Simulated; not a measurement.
We consider cubic perovskite CsPbF3, described by PBEsol (plane waves, PAW).

Run with plane-wave cutoff 520 eV, 8×8×8 k mesh, Fermi–Dirac smearing 0.01 eV, scalar-relativistic PAW data made under PBE.

Cell (measured lattice):

```
CsPbF3
1.0
    4.77480     0.00000     0.00000
    0.00000     4.77480     0.00000
    0.00000     0.00000     4.77480
Cs F Pb
1 3 1
Direct
  0.50000   0.50000   0.50000
  0.50000   0.00000   0.00000
  0.00000   0.50000   0.00000
  0.00000   0.00000   0.50000
  0.00000   0.00000   0.00000
```

**Question.** Give the computed band gap and Γ–Γ gap.

**Answer.** 
* **band gap**: 2.51 eV
* **Γ–Γ gap**: 8.09 eV

Note: cell and atoms aren't relaxed at this level (pressure 1.2 GPa).

Spin–orbit coupling is not included; with these elements it can move the gap by several tenths of an eV or more.

Computed values are for the static lattice.
